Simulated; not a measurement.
System: TeO2 (Pbca, No. 61). Method: PBEsol-D3(BJ) (PAW).

Numerical settings: plane-wave cutoff 520 eV, 6×6×4 k mesh (along the axes of the cell as run), Fermi–Dirac smearing 0.01 eV, scalar-relativistic PAW data made under PBE.

Cell (relaxed at this level):

Space group Pbca (No. 61); a = 5.2631 Å, b = 5.6764 Å, c = 11.5831 Å, α = 90.00°, β = 90.00°, γ = 90.00°

```json
[
 {"atom": "Te", "site": "8c", "symmetry": "1", "x": "0.0140", "y": "0.3725", "z": "0.1227"},
 {"atom": "O", "site": "8c", "symmetry": "1", "x": "0.1517", "y": "0.1625", "z": "0.4694"},
 {"atom": "O", "site": "8c", "symmetry": "1", "x": "0.2169", "y": "0.0800", "z": "0.1766"}
]
```

Question: Estimate the bulk modulus, band gap and smallest direct gap on the k points sampled that the calculation returns.

Answer: 
- bulk modulus: 48.7 GPa
- band gap: 1.97 eV
- smallest direct gap on the k points sampled: 2.01 eV

Note: the volume lies 6 % below that of the published cell; the bulk modulus comes from volumes at which shape and atoms were relaxed.

Spin–orbit coupling is not included.

Static lattice: no zero-point or thermal effects.

The result took very roughly 2.6 core-hours.

The program is a code for electronic structure.
